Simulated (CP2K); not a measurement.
## Input and output of a self-consistent single point for Mg2Sb2Ba (P-3m1, 5 atoms in the cell) (CP2K)

Method: CP2K with PBEsol, GPW, DZVP-MOLOPT-SR-GTH basis, GTH-PBE potentials (GTH_POTENTIALS).

Input:

```
&GLOBAL
  PROJECT ba(mgsb)2
  RUN_TYPE ENERGY_FORCE
  PRINT_LEVEL LOW
&END GLOBAL
&FORCE_EVAL
  METHOD Quickstep
  STRESS_TENSOR ANALYTICAL
  &DFT
    BASIS_SET_FILE_NAME BASIS_MOLOPT
    POTENTIAL_FILE_NAME GTH_POTENTIALS
    &QS
      METHOD GPW
      EPS_DEFAULT 1E-10
    &END QS
    &MGRID
      CUTOFF 1000
      REL_CUTOFF 60
      NGRIDS 5
    &END MGRID
    &SCF
      SCF_GUESS ATOMIC
      EPS_SCF 1E-6
      MAX_SCF 100
      ADDED_MOS 8
      &DIAGONALIZATION
        ALGORITHM STANDARD
      &END DIAGONALIZATION
      &MIXING
        METHOD BROYDEN_MIXING
        ALPHA 0.2
        NBUFFER 12
        BETA 1
      &END MIXING
      &SMEAR ON
        METHOD METHFESSEL_PAXTON
        SIGMA [eV] 0.272
      &END SMEAR
    &END SCF
    &KPOINTS
      SCHEME MONKHORST-PACK 7 7 4
      GAMMA_CENTERED T
    &END KPOINTS
    &XC
      &XC_FUNCTIONAL
        &PBE
          PARAMETRIZATION PBESOL
        &END PBE
      &END XC_FUNCTIONAL
    &END XC
    &PRINT
      &MO
        EIGENVALUES T
        OCCUPATION_NUMBERS T
        NDIGITS 8
        FILENAME mo
        &EACH
          QS_SCF 0
        &END EACH
        ADD_LAST NUMERIC
      &END MO
      &MULLIKEN OFF
      &END MULLIKEN
    &END PRINT
  &END DFT
  &SUBSYS
    &CELL
      A 4.77000000 0.00000000 0.00000000
      B -2.38500000 4.13094100 0.00000000
      C 0.00000000 0.00000000 8.10000000
      PERIODIC XYZ
    &END CELL
    &COORD
      Mg      -0.00000239     2.75396204     5.06007000
      Mg       2.38500238     1.37697896     3.03993000
      Sb      -0.00000239     2.75396204     2.17080000
      Sb       2.38500238     1.37697896     5.92920000
      Ba       0.00000000     0.00000000     0.00000000
    &END COORD
    &KIND Mg
      BASIS_SET DZVP-MOLOPT-SR-GTH
      POTENTIAL GTH-PBE-q10
    &END KIND
    &KIND Sb
      BASIS_SET DZVP-MOLOPT-SR-GTH
      POTENTIAL GTH-PBE-q5
    &END KIND
    &KIND Ba
      BASIS_SET DZVP-MOLOPT-SR-GTH
      POTENTIAL GTH-PBE-q10
    &END KIND
  &END SUBSYS
  &PRINT
    &FORCES ON
    &END FORCES
    &STRESS_TENSOR ON
    &END STRESS_TENSOR
  &END PRINT
&END FORCE_EVAL
```

Output, abridged:

```
 GLOBAL| Method name                                                        CP2K
 GLOBAL| Project name                                                  ba(mgsb)2
 GLOBAL| Run type                                                   ENERGY_FORCE

 TOTAL NUMBERS AND MAXIMUM NUMBERS

  Total number of            - Atomic kinds:                                   3
                             - Atoms:                                          5
                             - Shell sets:                                     5
                             - Shells:                                        26
                             - Primitive Cartesian functions:                 30
                             - Cartesian basis functions:                     61
                             - Spherical basis functions:                     58

  Maximum angular momentum of- Orbital basis functions:                        2
                             - Local part of the GTH pseudopotential:          2
                             - Non-local part of the GTH pseudopotential:      4

 SCF PARAMETERS         Density guess:                                    ATOMIC
                        max_scf:                                             100
                        max_diis:                                              4
                        eps_scf:                                        1.00E-06
                        eps_diis:                                       1.00E-01
                        eps_eigval:                                     1.00E-05
                        level_shift [a.u.]:                             0.000000
                        added MOs                                         8    0
                        Mixing method:                            BROYDEN_MIXING
                                                charge density mixing in g-space
                        Smear method:                          METHFESSEL_PAXTON
                        Smearing width (sigma) [a.u.]:                  1.00E-02
                        Accuracy threshold:                             1.00E-10
                        No outer SCF

 Extrapolation method: initial_guess

 Number of electrons:                                                         40
 Number of occupied orbitals:                                                 20
 Number of molecular orbitals:                                                28

 Number of orbital functions:                                                 58
 Number of independent orbital functions:                                     58

 SCF WAVEFUNCTION OPTIMIZATION

  Step     Update method      Time    Convergence         Total energy    Change
     1 NoMix/Diag. 0.20E+00      -     1.77870797      -163.3671126487 -1.63E+02
     2 Broy./Diag. 0.20E+00      -     0.02416663      -162.9962559981  3.71E-01
     3 Broy./Diag. 0.20E+00      -     0.13818972      -162.7940070414  2.02E-01
     4 Broy./Diag. 0.20E+00      -     0.00490853      -162.7523981305  4.16E-02
     5 Broy./Diag. 0.20E+00      -     0.00784478      -162.8931654424 -1.41E-01
     6 Broy./Diag. 0.20E+00      -     0.00115400      -162.8989818641 -5.82E-03
     7 Broy./Diag. 0.20E+00      -     0.00213503      -162.8699065420  2.91E-02
   [... 4 lines left out ...]
    12 Broy./Diag. 0.20E+00      -     0.00000793      -162.8686546382 -2.44E-04
    13 Broy./Diag. 0.20E+00      -     0.00002027      -162.8687114763 -5.68E-05
    14 Broy./Diag. 0.20E+00      -     0.00000132      -162.8686757381  3.57E-05
    15 Broy./Diag. 0.20E+00      -     0.00000279      -162.8686363270  3.94E-05
    16 Broy./Diag. 0.20E+00      -     0.00000010      -162.8686297059  6.62E-06

  *** SCF run converged in    16 steps ***

  Electronic density on regular grids:        -39.9999999590        0.0000000410
  Core density on regular grids:               39.9999999951       -0.0000000049
  Total charge density on r-space grids:        0.0000000360
  Total charge density g-space grids:           0.0000000360

  Overlap energy of the core charge distribution:               0.00000000000001
  Self energy of the core charge distribution:               -368.83952495609299
  Core Hamiltonian energy:                                    101.56130768026092
  Hartree energy:                                             127.82791392944431
  Exchange-correlation energy:                                -23.41836079058928
  Smearing free energy correction:                              0.00003443109719
  Fermi energy:                                                 0.19070397753540

  Total energy:                                              -162.86862970588058

 ENERGY| Total FORCE_EVAL ( QS ) energy [hartree]           -162.868632778242386

 FORCES| Atomic forces [hartree/bohr]
 FORCES|   Atom     x               y               z               |f|
 FORCES|      1  4.22275151E-05 -2.43558300E-05  5.38415741E-03   5.38437809E-03
 FORCES|      2 -4.22102420E-05  2.43528730E-05 -5.38412115E-03   5.38434168E-03
 FORCES|      3 -1.21480615E-05  7.02847973E-06 -4.21681031E-03   4.21683366E-03
 FORCES|      4  1.21482904E-05 -7.02489890E-06  4.21672883E-03   4.21675218E-03
 FORCES|      5 -2.64196345E-10 -8.26344820E-10  4.53255091E-08   4.53338110E-08
 FORCES| Sum     1.72377277E-08 -2.02471842E-10  1.15289403E-10
 FORCES| Total atomic force                                       1.72393023E-08

 STRESS| Analytical stress tensor [bar]
 STRESS|                        x                   y                   z
 STRESS|      x        1.40486551645E+04  -2.41918975379E+02   1.03448502903E+01
 STRESS|      y       -2.41918975379E+02   1.37694964095E+04  -5.93094159982E+00
 STRESS|      z        1.03448502903E+01  -5.93094159982E+00   1.46366418343E+04
 STRESS| 1/3 Trace                                             1.41515978028E+04
```

The run converged in 16 iterations.

The starting cell comes from a database of published, mostly measured structures (it also holds non-ambient and calculated ones), without a prior relaxation at this level. Values carry the incompleteness of an atom-centred basis. The potentials were made for another functional than the one used. The run gives no clean gap (levels at the Fermi energy touch, overlap or are partly filled at this smearing), which alone does not show that the compound is a metal.

Cost on one core of a shared machine: roughly 90 s.
